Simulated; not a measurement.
Base system: BaZrO3 in the cubic perovskite structure (space group Pm-3m, No. 221; a = 4.227 Å). Axes: x, y, z lie along the cube axes.

Computed with PBE, no SOC.

Before the change:

The band gap is 3.18 eV.

The change: compressive biaxial strain of 3.00 % in the plane normal to [001], as in epitaxy on a mismatched substrate; the out-of-plane cell vector and the atoms relax.

### Question
Predict the new in-plane stress, out-of-plane strain, energy relative to the base and band gap.

### Answer
The mean in-plane stress (compression positive) comes out as +11.6 GPa; the out-of-plane strain comes out as +1.80 %; the energy goes up by 31 meV/atom; the band gap drops by 0.02 eV, from 3.18 eV to 3.16 eV.

Stability against distortions was not tested.
